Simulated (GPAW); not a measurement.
GPAW run on BaP₂Os₂ (I4/mmm, 5 atoms in the cell): self-consistent single point.

Computed with LDA (Perdew-Wang 92), GPAW PAW datasets LDA (gpaw-data 1.0.1) (plane waves; GPAW).

```yaml
crystal:
  lattice:
    - [-2.02953, 2.02953, 6.16354]
    - [2.02953, -2.02953, 6.16354]
    - [2.02953, 2.02953, -6.16354]
  atoms:
    - { symbol: Ba, position: [0.00000, 0.00000, 0.00000] }
    - { symbol: P, position: [0.65708, 0.65708, 0.00000] }
    - { symbol: P, position: [0.34292, 0.34292, 0.00000] }
    - { symbol: Os, position: [0.25000, 0.75000, 0.50000] }
    - { symbol: Os, position: [0.75000, 0.25000, 0.50000] }
```

Reference input (self-consistent single point, DFT PBEsol, plane waves, GPAW PAW datasets PBEsol (made by gpaw-setup)): mode = pw; ecut = 600 eV; xc = PBEsol; kpts = 7 7 7; mesh shift (steps) = 0 0 0; occupations.name = fermi-dirac; occupations.width = 0.05 eV; nbands = -13; convergence.density = 1e-05 e/electron; symmetry.symmorphic = false; symmetry.tolerance = 0.0005; maxiter = 100. This run's input differs from it in these lines:

```diff
@@ -16,3 +16,3 @@
 calc = GPAW(mode=PW(600),
-            xc='PBEsol',
+            xc='LDA',
             kpts=(7, 7, 7),
```

Its files differ too (potentials: GPAW PAW datasets LDA (gpaw-data 1.0.1)).

Output (repeated stretches shortened):

```
     iter     time        total  log10-change:
                         energy   eigst   dens
iter:   1 --:--:--   -43.280624
iter:   2 --:--:--   -43.462307   -0.31  -1.28
iter:   3 --:--:--   -43.282349   -1.07  -1.31
iter:   4 --:--:--   -43.222160   -1.53  -1.40
iter:   5 --:--:--   -43.132504   -2.17  -1.62
iter:   6 --:--:--   -43.229182   -2.42  -1.89
iter:   7 --:--:--   -43.126686   -2.35  -1.90
iter:   8 --:--:--   -43.125585   -3.53  -2.46
iter:   9 --:--:--   -43.129766c  -3.92  -2.56
iter:  10 --:--:--   -43.127435c  -3.17  -2.60
iter:  11 --:--:--   -43.125651c  -4.22  -2.68
iter:  12 --:--:--   -43.125667c  -5.32  -3.21
   [... lines left out ...]
iter:  16 --:--:--   -43.125638c  -5.31  -3.50
iter:  17 --:--:--   -43.125610c  -6.02  -3.61
iter:  18 --:--:--   -43.125607c  -6.68  -3.87
iter:  19 --:--:--   -43.125607c  -7.43c -4.01
iter:  20 --:--:--   -43.125611c  -6.91  -4.04
iter:  21 --:--:--   -43.125614c  -7.12  -4.22
iter:  22 --:--:--   -43.125612c  -8.28c -4.28
iter:  23 --:--:--   -43.125611c  -8.15c -4.35
iter:  24 --:--:--   -43.125612c  -8.23c -4.47
iter:  25 --:--:--   -43.125610c  -7.93c -4.59
iter:  26 --:--:--   -43.125610c  -8.59c -4.78
iter:  27 --:--:--   -43.125611c  -8.45c -4.85
iter:  28 --:--:--   -43.125611c  -9.20c -5.35c
Converged after 28 iterations.

Dipole moment: (-0.000000, 0.000000, 0.000000) |e|*Ang

Energy contributions relative to reference atoms: (reference = -1176967.288068)

Kinetic:        +26.697456
Potential:      -22.250129
External:        +0.000000
XC:             -46.923098
Entropy (-ST):   -0.013014
Local:           -0.643334
SIC:             +0.000000
--------------------------
Free energy:    -43.132118
Extrapolated:   -43.125611

Showing only first 2 kpts
 Kpt  Band  Eigenvalues  Occupancy
  0    22      9.94324    0.45916
  0    23      9.94324    0.45916
  0    24     10.31048    0.00038
  0    25     11.92937    0.00000

  1    22      9.25348    1.99999
  1    23      9.38890    1.99990
  1    24     10.51932    0.00001
  1    25     11.83259    0.00000

Fermi level: 9.88270

No gap
   [... lines left out ...]
Energy (eV): -43.125611

Forces in eV/Ang:
  0 Ba    0.00000    0.00000    0.00000
  1 P     0.00000    0.00000    0.13477
  2 P     0.00000    0.00000   -0.13477
  3 Os   -0.00000   -0.00000    0.00000
  4 Os   -0.00000   -0.00000    0.00000

Stress tensor:
     0.039018    -0.000000    -0.000000
    -0.000000     0.039018    -0.000000
    -0.000000    -0.000000     0.031661
Stress (GPa, Voigt): [ 6.2513  6.2513  5.0727 -0.     -0.     -0.    ]
```

The run converged in 28 iterations. GPAW prints stress with tension positive. Against the reference run the pressure goes from -2.83 to -5.86 GPa and the largest force goes from 0.151 to 0.135 eV/Å. The forces on the P atoms reverse direction: along z, that on the first P goes from -0.151 to +0.135 eV/Å.

The starting cell comes from a database of computed structures (which also holds hypothetical and non-ambient phases and stackings), without a prior relaxation at this level. Spin polarisation is off. With a pressure of about -6 GPa the cell is away from its equilibrium volume at this level.

Cost on one core of a shared machine: roughly 3 min.
